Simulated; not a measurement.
## PbF2: response to strain

The parent structure is PbF2 in the fluorite structure (space group Fm-3m, No. 225).

```
PbF2
1.0
    0.00000     3.00037     3.00037
    3.00037     0.00000     3.00037
    3.00037     3.00037     0.00000
Pb F
1 2
Direct
  0.00000   0.00000   0.00000
  0.25000   0.25000   0.25000
  0.75000   0.75000   0.75000
```

Cartesian axes are those of the cell as printed.

Strains are applied to the cell and any free atomic positions relax; under biaxial strain the out-of-plane vector relaxes too.

The values are results of PBE (PAW; 420 eV plane waves; spin-orbit coupling left out), not measurements.

```csv
"biaxial strain, plane normal [111], relaxed out of plane (%)",out-of-plane strain (%)
-2.5,3.00
-2.08,2.47
-1.67,?
-1.25,1.46
-0.83,0.95
-0.42,0.48
0,0.00
```

Q: Fit ε⊥ = −νε + γε² (strains in %) to the rows shown and predict the withheld row.

A: Least squares on the printed values gives ν = 1.13 (the biaxial Poisson response) and γ = 0.029 (largest residual 0.01 %); this predicts 1.96 %, and the run gives 1.96 %, in agreement.

No phonon test of stability was made.
